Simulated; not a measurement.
Band-edge transport in semiconductors and insulators: ZnTe (F-43m) under several functionals (unnamed code with spin-orbit coupling). The PBE cell:

```
CELL_PARAMETERS angstrom
      0.00000     3.08960     3.08960
      3.08960     0.00000     3.08960
      3.08960     3.08960     0.00000
ATOMIC_POSITIONS crystal
  Zn 0.50000 0.50000 0.50000
  Te 0.25000 0.25000 0.25000
```

```tsv
Functional	cell relaxed with	volume (Å³/atom)	band gap	electron conductivity mass	hole conductivity mass	Seebeck coefficient, n-type 1e19 cm⁻³
PBE	PBE	29.49	0.80 eV	0.080 mₑ	0.51 mₑ	-54 μV/K
PBEsol	PBEsol	27.90	0.95 eV	0.086 mₑ	0.46 mₑ	-57 μV/K
r2SCAN	r2SCAN	28.58	[?]	[?]	[?]	[?]
```

Given the cheaper levels, estimate the r2SCAN row.


- r2SCAN, band gap: 1.52 eV
- r2SCAN, electron conductivity mass: 0.117 mₑ
- r2SCAN, hole conductivity mass: 0.48 mₑ
- r2SCAN, Seebeck coefficient, n-type 1e19 cm⁻³: -73 μV/K

For the band gap, PBE gives 0.80 eV and r2SCAN 1.52 eV: PBE lies 47 % below.

The PBE and r2SCAN rows stand on cells whose volumes differ by 3.2 %, so the difference holds the effect of the cell as well as that of the functional.

Masses are for dilute carriers at 300 K, harmonic means over directions unless an axis is named. Seebeck coefficients are for the stated density at 300 K, with one relaxation time for all states and whether or not that doping can be reached.
